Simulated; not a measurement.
A structure of (Hf,Y)(O,F)O alloy cell HfY3F3O5 (polar orthorhombic (Pca2_1) start) off equilibrium:

```yaml
crystal:
  lattice:
    - [-0.07486, 5.37511, 5.39413]
    - [0.14492, -5.39870, 5.41757]
    - [5.63051, -5.50174, 0.04836]
  atoms:
    - { symbol: Hf, position: [0.25682, 0.96108, 0.00565] }
    - { symbol: Y, position: [0.77299, 0.46015, 0.01430] }
    - { symbol: Y, position: [0.21435, 0.50556, 0.98249] }
    - { symbol: Y, position: [0.72663, 0.00923, 0.99473] }
    - { symbol: Y, position: [0.74569, 0.98188, 0.47842] }
    - { symbol: Y, position: [0.25376, 0.50533, 0.45837] }
    - { symbol: Y, position: [0.74737, 0.49185, 0.53722] }
    - { symbol: Hf, position: [0.22461, 0.01686, 0.53051] }
    - { symbol: F, position: [0.40514, 0.97974, 0.40893] }
    - { symbol: F, position: [0.88761, 0.52388, 0.32522] }
    - { symbol: F, position: [0.24778, 0.67366, 0.63937] }
    - { symbol: F, position: [0.71417, 0.15351, 0.62873] }
    - { symbol: F, position: [0.55256, 0.33916, 0.13874] }
    - { symbol: O, position: [0.06032, 0.86065, 0.12191] }
    - { symbol: O, position: [0.11866, 0.27116, 0.86624] }
    - { symbol: F, position: [0.57166, 0.78941, 0.85796] }
    - { symbol: O, position: [0.85318, 0.63490, 0.74668] }
    - { symbol: O, position: [0.33996, 0.13189, 0.73177] }
    - { symbol: O, position: [0.90787, 0.08306, 0.28037] }
    - { symbol: O, position: [0.39670, 0.59597, 0.24711] }
    - { symbol: O, position: [0.11184, 0.88917, 0.75452] }
    - { symbol: O, position: [0.61223, 0.37190, 0.76316] }
    - { symbol: O, position: [0.59308, 0.88191, 0.22863] }
    - { symbol: O, position: [0.13703, 0.34007, 0.25897] }
```

Calculation: PBE (plane waves to 420 eV, PAW). Scalar-relativistic, without spin–orbit coupling. Its k-point mesh 4×4×4, Fermi–Dirac width 0.01 eV.

What forces act on the atoms (eV/Å, in the order given), and what is the pressure?


```json
[
 {"atom": "Hf1", "Fx": "-0.052", "Fy": "0.007", "Fz": "0.024"},
 {"atom": "Y2", "Fx": "-0.009", "Fy": "0.316", "Fz": "-0.007"},
 {"atom": "Y3", "Fx": "0.011", "Fy": "-0.187", "Fz": "-0.225"},
 {"atom": "Y4", "Fx": "0.088", "Fy": "-0.159", "Fz": "0.078"},
 {"atom": "Y5", "Fx": "-0.036", "Fy": "0.218", "Fz": "-0.048"},
 {"atom": "Y6", "Fx": "-0.048", "Fy": "0.196", "Fz": "-0.151"},
 {"atom": "Y7", "Fx": "0.124", "Fy": "-0.139", "Fz": "0.051"},
 {"atom": "Hf8", "Fx": "-0.034", "Fy": "0.324", "Fz": "0.069"},
 {"atom": "F9", "Fx": "-0.087", "Fy": "0.128", "Fz": "0.113"},
 {"atom": "F10", "Fx": "0.055", "Fy": "-0.062", "Fz": "0.027"},
 {"atom": "F11", "Fx": "0.043", "Fy": "0.033", "Fz": "-0.094"},
 {"atom": "F12", "Fx": "-0.079", "Fy": "0.098", "Fz": "-0.031"},
 {"atom": "F13", "Fx": "0.092", "Fy": "-0.082", "Fz": "0.060"},
 {"atom": "O14", "Fx": "0.195", "Fy": "-0.106", "Fz": "-0.322"},
 {"atom": "O15", "Fx": "-0.216", "Fy": "-0.362", "Fz": "0.126"},
 {"atom": "F16", "Fx": "0.088", "Fy": "0.094", "Fz": "0.069"},
 {"atom": "O17", "Fx": "-0.027", "Fy": "0.036", "Fz": "0.092"},
 {"atom": "O18", "Fx": "-0.095", "Fy": "0.011", "Fz": "0.153"},
 {"atom": "O19", "Fx": "-0.092", "Fy": "-0.283", "Fz": "-0.130"},
 {"atom": "O20", "Fx": "0.209", "Fy": "0.049", "Fz": "-0.106"},
 {"atom": "O21", "Fx": "-0.053", "Fy": "-0.060", "Fz": "-0.201"},
 {"atom": "O22", "Fx": "0.002", "Fy": "-0.031", "Fz": "0.070"},
 {"atom": "O23", "Fx": "0.168", "Fy": "0.159", "Fz": "0.238"},
 {"atom": "O24", "Fx": "-0.246", "Fy": "-0.197", "Fz": "0.144"}
]
```

Pressure: 0.08 GPa.
